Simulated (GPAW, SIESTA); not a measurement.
A SIESTA input for a self-consistent single point of ZrCu (P1, 2 atoms in the cell) (DFT, GGA PBEsol, numerical atomic orbitals DZP, PseudoDojo PBEsol standard norm-conserving potentials (rewritten from UPF to PSML)):

```
# files in the folder: Zr.psml Cu.psml (PseudoDojo PBEsol standard)
SystemName  ZrCu
SystemLabel ZrCu

NumberOfAtoms                2
NumberOfSpecies              2
%block ChemicalSpeciesLabel
  1 40 Zr
  2 29 Cu
%endblock ChemicalSpeciesLabel
LatticeConstant              1.0 Ang
%block LatticeVectors
     3.252660000    0.000000000    0.000000000
     0.000000000    3.252660000    0.000000000
     0.000000000    0.000000000    3.252660000
%endblock LatticeVectors
AtomicCoordinatesFormat      ScaledCartesian
%block AtomicCoordinatesAndAtomicSpecies
     1.613273823    1.610011405    1.671291519  1
     0.013056177    0.016318595   -0.044961519  2
%endblock AtomicCoordinatesAndAtomicSpecies

XC.functional                GGA
XC.authors                   PBEsol
PAO.BasisSize                DZP
PAO.EnergyShift              0.01 Ry
MeshCutoff                   350 Ry
%block kgrid.MonkhorstPack
    7   0   0  0.0
    0   7   0  0.0
    0   0   7  0.0
%endblock kgrid.MonkhorstPack
OccupationFunction           FD
ElectronicTemperature        136.0 meV

MaxSCFIterations             150
SCF.Mixer.Method             Pulay
SCF.Mixer.Weight             0.25
SCF.Mixer.History            8
SCF.DM.Tolerance             1.0E-05
Diag.ParallelOverK           true
WriteForces                  true
```

Task: Translate this input to GPAW.

Result: One input that does it (others would too):

```python
from ase import Atoms
from ase.units import GPa
from gpaw import GPAW

atoms = Atoms(['Zr', 'Cu'],
              cell=[[3.252660, 0.000000, 0.000000],
                    [0.000000, 3.252660, 0.000000],
                    [0.000000, 0.000000, 3.252660]],
              scaled_positions=[[0.495986, 0.494983, 0.513823],
                                [0.004014, 0.005017, -0.013823]],
              pbc=True)

calc = GPAW(mode={'name': 'pw', 'ecut': 800},
            xc='PBEsol',
            kpts=(7, 7, 7),
            occupations={'name': 'fermi-dirac', 'width': 0.136},
            nbands=-6,
            convergence={'density': 1e-05},
            symmetry={'symmorphic': False, 'tolerance': 0.0005},
            maxiter=150)

atoms.calc = calc

energy = atoms.get_potential_energy()
print('Energy (eV):', round(energy, 6))
forces = atoms.get_forces()
print('Forces (eV/Ang):')
print(forces.round(5))
stress = atoms.get_stress()
print('Stress (GPa, Voigt):', (stress / GPa).round(4))
```

Basis settings and potentials, where a program has them, do not carry over. This input uses DFT PBEsol, plane waves, GPAW PAW datasets PBEsol (made by gpaw-setup).

The starting cell comes from a database of computed structures (which also holds hypothetical and non-ambient phases and stackings), without a prior relaxation at this level. Its atoms were displaced at random from the sites of space group no. 221.
